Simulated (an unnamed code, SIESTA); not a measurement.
A SIESTA input for a self-consistent single point of Cd3Pt (I4/mmm, 4 atoms in the cell) (DFT, GGA PBEsol, numerical atomic orbitals DZP, PseudoDojo PBEsol standard norm-conserving potentials (rewritten from UPF to PSML)):

```
# files in the folder: Cd.psml Pt.psml (PseudoDojo PBEsol standard)
SystemName  Cd3Pt
SystemLabel cd3pt

NumberOfAtoms                4
NumberOfSpecies              2
%block ChemicalSpeciesLabel
  1 48 Cd
  2 78 Pt
%endblock ChemicalSpeciesLabel
LatticeConstant              1.0 Ang
%block LatticeVectors
    -2.076000000    2.076000000    4.315680000
     2.076000000   -2.076000000    4.315680000
     2.076000000    2.076000000   -4.315680000
%endblock LatticeVectors
AtomicCoordinatesFormat      Fractional
%block AtomicCoordinatesAndAtomicSpecies
     0.750000000    0.250000000    0.500000000  1
     0.250000000    0.750000000    0.500000000  1
     0.500000000    0.500000000    0.000000000  1
     0.000000000    0.000000000    0.000000000  2
%endblock AtomicCoordinatesAndAtomicSpecies

XC.functional                GGA
XC.authors                   PBEsol
PAO.BasisSize                DZP
PAO.EnergyShift              0.01 Ry
MeshCutoff                   350 Ry
%block kgrid.MonkhorstPack
    9   0   0  0.0
    0   9   0  0.0
    0   0   9  0.0
%endblock kgrid.MonkhorstPack
OccupationFunction           FD
ElectronicTemperature        1160.45 K

MaxSCFIterations             150
SCF.Mixer.Method             Broyden
SCF.Mixer.Weight             0.1
SCF.Mixer.History            8
SCF.DM.Tolerance             1.0E-05
Diag.ParallelOverK           true
WriteForces                  true
```

Q: Translate this input to the unnamed code.

A: One input that does it (others would too):

Unnamed-code input:
```yaml
crystal:
  lattice:
    - [-2.076000, 2.076000, 4.315680]
    - [2.076000, -2.076000, 4.315680]
    - [2.076000, 2.076000, -4.315680]
  atoms:
    - { symbol: Cd, position: [0.750000, 0.250000, 0.500000] }
    - { symbol: Cd, position: [0.250000, 0.750000, 0.500000] }
    - { symbol: Cd, position: [0.500000, 0.500000, 0.000000] }
    - { symbol: Pt, position: [0.000000, 0.000000, 0.000000] }
basis:
  ecutwfc: 420.0
kpoints:
  mp_grid: { grid: [9, 9, 9] }
hamiltonian:
  xc: pbesol
  pseudopotentials: { paw: { folder: ./paw }, kind: paw }
scf:
  occupations: { method: fermi_dirac, width: 0.1 }
output:
  forces: true
  eigenvalues: true
  stress: true
```

Basis settings and potentials, where a program has them, do not carry over. This input uses DFT, PBEsol, plane waves, PAW files made with PBE. Both were run: pressure -7.65 GPa in SIESTA and -3.56 in the unnamed code. The unnamed code's pressure is the one without its finite-basis correction.

On the unnamed code: the starting cell comes from a database of computed structures (which also holds hypothetical and non-ambient phases and stackings), without a prior relaxation at this level. Spin polarisation is off. With a pressure of about -4 GPa the cell is away from its equilibrium volume at this level.

On SIESTA: the starting cell comes from a database of computed structures (which also holds hypothetical and non-ambient phases and stackings), without a prior relaxation at this level. Spin polarisation is off. Values carry the incompleteness of an atom-centred basis. With a pressure of about -8 GPa the cell is away from its equilibrium volume at this level.
